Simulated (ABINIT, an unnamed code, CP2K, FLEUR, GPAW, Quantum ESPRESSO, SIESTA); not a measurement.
# CdSiP2 (I-42d, 8 atoms in the cell) computed with different codes at matched settings

Self-consistent single point.

```xyz
8
Lattice="-2.7525 2.7525 5.4243 2.7525 -2.7525 5.4243 2.7525 2.7525 -5.4243" Properties=species:S:1:pos:R:3 pbc="T T T"
Cd     0.0000     2.7525     2.7122
Cd     0.0000     0.0000     0.0000
Si     2.7525     0.0000     2.7122
Si     0.0000     0.0000     5.4243
P      1.3762     1.4170    -1.3561
P      1.3762     1.3355     4.0682
P      4.0880     1.3762     1.3561
P     -1.3355     1.3762     6.7804
```

All programs got the same cell, k-point mesh and kind of occupations (in the unnamed code's words: kpoints.mp_grid.grid = 5 5 5; scf.occupations.method = gaussian; scf.occupations.width = 0.136 eV); potentials, basis and cutoffs are each program's usual ones.

```tsv
code	model	pressure (GPa)	largest force (eV/Å)	gap on the mesh (eV)	k-points	cutoff
SIESTA	GGA PBE, numerical atomic orbitals DZP, PseudoDojo PBE standard norm-conserving potentials (rewritten from UPF to PSML)	4.55	2.384	1.261	63	grid 400 Ry
GPAW	PBE, GPAW PAW datasets PBE (gpaw-data 1.0.1)	5.38	2.453	–	18	550 eV
CP2K	PBE, GPW, DZVP-MOLOPT-SR-GTH basis, GTH-PBE potentials (GTH_POTENTIALS)	6.03	2.632	1.229	63	grid 500 Ry
Quantum ESPRESSO	PBE, GBRV 1.5 ultrasoft (PBE) pseudopotentials	5.45	2.543	1.208	18	40 Ry
FLEUR	PBE, all-electron FLAPW (FLEUR), scalar-relativistic valence	–	2.484	1.214	18	Kmax 3.9 1/bohr
unnamed code	PBE, default PAW files	5.34	2.496	1.210	18	default
ABINIT	PBE, PAW (JTH v2.0 PBE PAW)	5.39	2.508	1.208	18	42 Ry
```

A dash marks a value that a program does not give, or that is left out as unsure.

No gap is tabulated for GPAW: it is not read from that output, or partly filled or unconverged empty levels leave it unsure.

Gaps are read on the mesh.

The spread over the programs that give each value: pressure within 1.48 GPa; largest force within 0.248 eV/Å; gap on the mesh within 0.053 eV.

The starting cell was generated: these elements placed on a structure prototype, without a prior relaxation; it need not be a known phase or ordering of this composition. Its lattice was rescaled by a random factor within 2.5 % of one. On the unnamed code's run: In the base run, with a pressure of about 5 GPa the cell is away from its equilibrium volume at this level. In the base run, forces exceed 1 eV/Å.

### Question
Why do the programs differ, and what cannot be compared?

### Answer
Differences of this kind can come from the potentials, where these differ, and from what each basis and cutoff leave unconverged. The valence holds different numbers of electrons (SIESTA 68, GPAW 52, CP2K 52, Quantum ESPRESSO 52, FLEUR 64, the unnamed code 68, ABINIT 52). The zero of total energies and Fermi levels follows the potentials and each program's conventions, so they are not compared here. SIESTA and CP2K use small atom-centred bases, whose incompleteness enters pressures, forces and empty levels differently from a plane-wave cutoff. FLEUR treats all electrons, but the usual bases taken here (sphere radii, linearisation, local orbitals, empty states) were not tested for convergence, so the values are no reference for the others. The unnamed code's pressure is given at a fixed set of plane waves, as the other plane-wave codes print theirs; with its correction for the finite basis it is 5.37 GPa. The programs reduce the same mesh by symmetry to different extents, which changes the work and not the result.

Keys are those of the unnamed code.
